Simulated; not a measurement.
Input of the mobility step, the program with LDA, finite-displacement electron-phonon coupling, linearised Boltzmann equation, Si (Fd-3m). Condition of this run: measured lattice constant, not relaxed.

Input:
```
crystal:
  lattice:
    - [0.0, 2.715, 2.715]
    - [2.715, 0.0, 2.715]
    - [2.715, 2.715, 0.0]
  atoms:
    - { symbol: Si, position: [0.0, 0.0, 0.0] }
    - { symbol: Si, position: [0.25, 0.25, 0.25] }
kpoints:
  mp_grid: { grid: [8, 8, 8] }
hamiltonian:
  xc: lda
  pseudopotentials: { kind: paw }
scf:
  occupations: { method: fixed }
phonons:
  supercell: [4, 4, 4]
  carrier_mobility: { temperatures: [150, 200, 250, 300, 350, 400, 500, 600] }
```

An excerpt of its output:

```
--- Carrier mobility (electrons): potentials and phonons of a 4×4×4 supercell ---
  scattering by the run's harmonic phonons alone; scattering by impurities, by other carriers and their screening is left out, and so is spin–orbit coupling
  band edge at 6.5251 eV
  valley at (0.0000 0.4200 0.4200), 6 points alike, 0.00 meV above the edge
  a displaced site's charge and quadrupole, each over the dielectric constant: up to 0.000 e and 0.537 e·Å; the charges' sum missed by 0.097 e
  the run chose the mesh 100×100×100 (1.5 steps from a valley's bottom to the thermal energy of 150 K, as the couplings on a denser one leave too little of the memory); type phonons.carrier_mobility.mesh for another
  mobility, cm²/(V·s), of a tensor a third of its trace; what the velocities' spread within the cells of the mesh adds; mean energy transported, in kT; Lorenz number, in (k/e)²:
           mesh  steps/k_T     T (K)         cm⁻³     solution         MRTA        SERTA  in cells    energy    Lorenz
    100×100×100       1.47    150.00          few     6.9911e3     6.9619e3     6.6854e3    7.72 %     1.803     1.350
    100×100×100       1.70    200.00          few     3.7152e3     3.7036e3     3.5736e3    5.90 %     1.727     1.231
    100×100×100       1.90    250.00          few     2.2298e3     2.2245e3     2.1558e3    4.86 %     1.676     1.217
    100×100×100       2.09    300.00          few     1.4647e3     1.4619e3     1.4217e3    4.17 %     1.643     1.242
    100×100×100       2.25    350.00          few     1.0274e3     1.0258e3     1.0003e3    3.69 %     1.622     1.279
    100×100×100       2.41    400.00          few     7.5660e2     7.5564e2     7.3845e2    3.32 %     1.609     1.319
    100×100×100       2.69    500.00          few     4.5506e2     4.5462e2     4.4577e2    2.80 %     1.598     1.402
    100×100×100       2.95    600.00          few     3.0123e2     3.0100e2     2.9589e2    2.44 %     1.599     1.484
       50×50×50       0.74    150.00          few     7.3977e3     7.3673e3     7.2738e3   30.31 %     1.739     1.353
       50×50×50       0.85    200.00          few     3.8211e3     3.8090e3     3.7584e3   23.51 %     1.695     1.236
       50×50×50       0.95    250.00          few     2.2666e3     2.2611e3     2.2320e3   19.50 %     1.658     1.223
       50×50×50       1.04    300.00          few     1.4808e3     1.4780e3     1.4598e3   16.82 %     1.632     1.248
       50×50×50       1.13    350.00          few     1.0359e3     1.0344e3     1.0223e3   14.88 %     1.615     1.285
       50×50×50       1.20    400.00          few     7.6180e2     7.6082e2     7.5237e2   13.41 %     1.605     1.324
       50×50×50       1.35    500.00          few     4.5761e2     4.5716e2     4.5257e2   11.31 %     1.596     1.405
       50×50×50       1.47    600.00          few     3.0281e2     3.0257e2     2.9984e2    9.87 %     1.598     1.486
  SERTA leaves out what is scattered into a state
  not converged in the mesh: from the mesh of half the divisions the mobility moves by up to 5.82 %; 7.7 % of it stand in the velocities' spread within the cells; MRTA moves by up to 5.82 %
  the changes of the potential over all sites missed a rigid shift's by 0.01 % (the site terms' by 0.11 %)
  the long waves of the potentials, up to 0.501 1/Å, are read off 3 elongated supercells
  the phonons are corrected at the wavevectors of the elongated supercells: the repeat alone misses a frequency there by up to 8.74 %, and what leaves one of them out by up to 5.65 %
```

Scattering by harmonic phonons alone: no impurities, screening or carrier-carrier scattering, bands fixed at 0 K. From the mesh of half the divisions the full solution and MRTA move by up to 6 %, and SERTA by more at 150 K. The mesh was bound by memory.
